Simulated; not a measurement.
The reference is BaS in the rock salt structure (space group Fm-3m, No. 225).

```yaml
crystal:
  lattice:
    - [0.00000, 3.21440, 3.21440]
    - [3.21440, 0.00000, 3.21440]
    - [3.21440, 3.21440, 0.00000]
  atoms:
    - { symbol: Ba, position: [0.00000, 0.00000, 0.00000] }
    - { symbol: S, position: [0.50000, 0.50000, 0.50000] }
```

Cartesian axes are those of the cell as printed.

Method: PBE (PAW, spin-orbit coupling left out).

It is then changed as follows: the cell is scaled by 0.9750 in all directions, atoms relaxed at fixed cell.

### Question
Predict the stress tensor and what it implies for the stiffness.

### Answer
Stress of the strained cell less that of the base (GPa, compression positive):
```
   3.75    0.00    0.00
   0.00    3.75    0.00
   0.00    0.00    3.75
```

Then B = −ΔP/(ΔV/V₀) with ΔV/V₀ = -0.0731 gives secant stiffness values (nonlinear terms included at this strain): B ≈ 51 GPa.

As a check, the harmonic strain energy −½ V₀ Δσ:ε is 29 meV/atom; the computed energy rise is 26 meV/atom.

Stability against distortions was not tested.
